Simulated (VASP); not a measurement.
# MgSe: energy against strain

MgSe (rock salt, Fm-3m, 20.209 Å³/atom and stress up to 0.01 GPa in the relaxed cell, cube axes along x, y and z) under a strain ε along a cube axis (axis z), the other axes held. PBEsol in VASP (plane waves, PAW), 480 eV, 10×10×10 Γ-centred mesh, Gaussian smearing 0.05 eV; ions are relaxed, or left where forces stay under 0.02 eV/Å, within the symmetry of each cell.

Here s stands for strain and y for E less E0.

```csv
strain (%),E less E0 (meV/atom)
-3.00,?
-1.50,1.97
-1.00,0.87
-0.50,0.22
0.00,0.00
0.50,0.18
1.00,0.74
1.50,1.66
```

**Question.** Using a parabola, estimate the missing y at s = -3.00 from the other rows, showing the fit.

**Answer.** Least squares gives y = -0.001 - 0.0879·s + 0.8071·s². Residuals (row less fit): 0.023, -0.024, -0.025, 0.001, 0.023, 0.022, -0.023; standard error 0.029 (degrees of freedom: 4). Twice the quadratic coefficient over the volume, 2 × 0.8071 meV × 10⁴ × 0.1602 / 20.209 Å³, is the elastic constant C11 = 128 ± 2 GPa (± standard error of the fit, which holds the terms cut off). At the withheld row, y = -0.001 - 0.0879 × (-3.0) + 0.8071 × (-3.0)² = 7.527 meV/atom. The calculation gives 8.27 meV/atom, 0.743 meV/atom above the prediction (9.0 % of the range of y in the table). The row lies outside the fitted rows, so this is an extrapolation. From the scatter of the fitted rows alone, a prediction at this place has a standard error of 0.109 meV/atom, so the miss is 6.8 times that.

A polynomial of degree 3 through the 12 other runs of the series gives 8.24 there, so most of the miss is curvature that the fit leaves out. Rows are the converged runs of the series near zero and its far end, less any whose ions stayed unrelaxed beside relaxed ones; series whose fitted rows scatter by over a few per cent of the range, as at a crossing or softening among them, aren't shown in this form. Most that stay on the fit to the last digits aren't either.
